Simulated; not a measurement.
Consider Hf3N4 (space group I-43d, No. 220; a = 6.6511 Å). Axes: x, y, z lie along the cube axes.

Calculations: plane-wave PAW DFT at the PBEsol level (unnamed code 420 eV), spin-orbit coupling left out.

For the base:

```
Quantity                                     Value
-----------------------------  -------------------
Shortest interatomic distance              2.207 Å
Valence-band top at Γ          0.00, 0.00, 0.00 eV
```

One thing is altered: tensor shear ε_xy = +1.88 % (engineering shear γ = 0.0376); the atoms relax in the strained cell.

Q: What happens to the shortest interatomic distance and valence-band top at Γ?

A: The shortest interatomic distance decreases by 0.018 Å to 2.189 Å; the valence-band top at Γ (three highest levels, from the VBM) changes from 0.00, 0.00, 0.00 eV to 0.00, -0.01, -0.04 eV.

Spin-orbit coupling, missing from the scalar runs, can matter with Hf. The levels and masses belong to the bands next to the band gap. Stability against distortions was not tested.
